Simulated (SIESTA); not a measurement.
## Convergence study of the k-point mesh for PbI2 (P3m1, 3 atoms in the cell)

```
CELL_PARAMETERS angstrom
      2.29140    -3.96882     0.00000
      2.29140     3.96882     0.00000
      0.00000     0.00000     7.01490
ATOMIC_POSITIONS crystal
  Pb 0.00000 0.00000 0.00713
  I  0.33333 0.66667 0.26800
  I  0.66667 0.33333 0.73200
```

Computed with SIESTA with GGA PBE, numerical atomic orbitals DZP, PseudoDojo PBE standard norm-conserving potentials (rewritten from UPF to PSML).

Base settings: XC.functional = GGA; XC.authors = PBE; potentials = PseudoDojo PBE standard; PAO.BasisSize = DZP; PAO.EnergyShift = 0.01 Ry; MeshCutoff = 350 Ry; kgrid.MonkhorstPack = 6 6 4; OccupationFunction = FD; ElectronicTemperature = 10 meV; MaxSCFIterations = 150.

The second cell is the first with its lattice scaled by 0.98.

Only quantities that move along the ladder and can be compared are tabulated.

The starting cell has typed, rounded lattice constants, without a prior relaxation at this level. Its lattice was rescaled by up to half a per cent. One atom was moved a little off its site on purpose. Spin-orbit coupling is off. Values carry the incompleteness of an atom-centred basis.

Steps (kgrid.MonkhorstPack): 2 2 1; 2 2 2; 3 3 2; 4 4 2; 4 4 3; 5 5 3; 6 6 4; 7 7 4; 8 8 5; 9 9 5; 10 10 6; 11 11 6; 12 12 7; 13 13 8; 15 15 9; 16 16 9; 18 18 10.

Task: What is the coarsest kgrid.MonkhorstPack that holds the forces within 0.01 eV/Å of the last step, with all finer ones?

Result: 4 4 2; the step before is off by 0.041 eV/Å.

Task: What is the coarsest kgrid.MonkhorstPack that holds the energy of the compressed cell less the first within 1 meV/atom of the last step, with all finer ones?

Result: 4 4 2; the step before is off by 2.1 meV/atom.

```tsv
kgrid.MonkhorstPack	free energy less the last step's (meV/atom)	energy of the compressed cell less the first (meV/atom)	pressure (GPa)	largest difference of a force vector from the last step's (eV/Å)	gap on the mesh (eV)
2 2 1	90.86	32.12	0.90	0.249	2.933
2 2 2	98.89	33.85	0.98	0.281	2.271
3 3 2	9.16	18.59	0.10	0.041	2.323
4 4 2	3.16	17.30	0.03	0.003	2.324
4 4 3	2.55	17.03	0.01	0.008	2.534
5 5 3	0.80	16.79	0.00	0.004	2.533
6 6 4	0.21	16.63	-0.01	0.001	2.325
7 7 4	0.06	16.57	-0.02	0.000	2.325
8 8 5	0.02	16.55	-0.02	0.000	2.405
9 9 5	0.01	16.54	-0.02	0.000	2.405
10 10 6	0.00	16.54	-0.02	0.000	2.325
11 11 6	0.00	16.54	-0.02	0.000	2.325
12 12 7	0.00	16.54	-0.02	0.000	2.366
13 13 8	0.00	16.54	-0.02	0.000	2.325
15 15 9	0.00	16.54	-0.02	0.000	2.350
16 16 9	0.00	16.54	-0.02	0.000	2.350
18 18 10	0.00	16.54	-0.02	0.000	2.325
```

The energy difference between the two cells stays within 1 meV/atom of the last step's from 4 4 2 on, the total only from 5 5 3 on: much of the error is common to both cells and cancels.

The gap on the mesh jumps up and down from mesh to mesh; it is no smooth measure of convergence.
